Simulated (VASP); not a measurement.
# TiB2: energy against strain

TiB2 (AlB2 type, P6/mmm, 8.379 Å³/atom and stress up to 0.11 GPa in the relaxed cell, c along z) under an equal strain ε along x and y, with z held. PBEsol in VASP (plane waves, PAW), 600 eV, 18×18×14 Γ-centred mesh, Methfessel-Paxton smearing 0.10 eV; ions are relaxed, or left where forces stay under 0.02 eV/Å, within the symmetry of each cell.

Here s stands for strain and y for E less E0.

| strain (%) | E less E0 (meV/atom) |
|---|---|
| -3.00 | ? |
| -1.50 | 9.47 |
| -1.00 | 4.24 |
| -0.50 | 1.11 |
| 0.00 | 0.00 |
| 0.50 | 0.85 |
| 1.00 | 3.58 |
| 1.50 | 8.13 |

Q: Using a parabola, estimate the missing y at s = -3.00 from the other rows, showing the fit.

A: Least squares gives y = 0.001 - 0.4000·s + 3.9105·s². Residuals (row less fit): 0.070, -0.072, -0.069, -0.001, 0.071, 0.069, -0.070; standard error 0.086 (degrees of freedom: 4). Twice the quadratic coefficient over the volume, 2 × 3.9105 meV × 10⁴ × 0.1602 / 8.379 Å³, is the elastic constants 2(C11 + C12) = about 1500 GPa. At the withheld row, y = 0.001 - 0.4000 × (-3.0) + 3.9105 × (-3.0)² = 36.395 meV/atom. The calculation gives 38.46 meV/atom, 2.065 meV/atom above the prediction (5.4 % of the range of y in the table). The row lies outside the fitted rows, so this is an extrapolation. From the scatter of the fitted rows alone, a prediction at this place has a standard error of 0.328 meV/atom, so the miss is 6.3 times that.

A polynomial of degree 3 through the 12 other runs of the series gives 38.40 there, so most of the miss is curvature that the fit leaves out. In a metal these values are sensitive to mesh and smearing; energies are taken to zero smearing, stresses follow the free energy. The runs aren't spin-polarised. Rows are the converged runs of the series near zero and its far end, less any whose ions stayed unrelaxed beside relaxed ones; series whose fitted rows scatter by over a few per cent of the range, as at a crossing or softening among them, aren't shown in this form. Most that stay on the fit to the last digits aren't either.
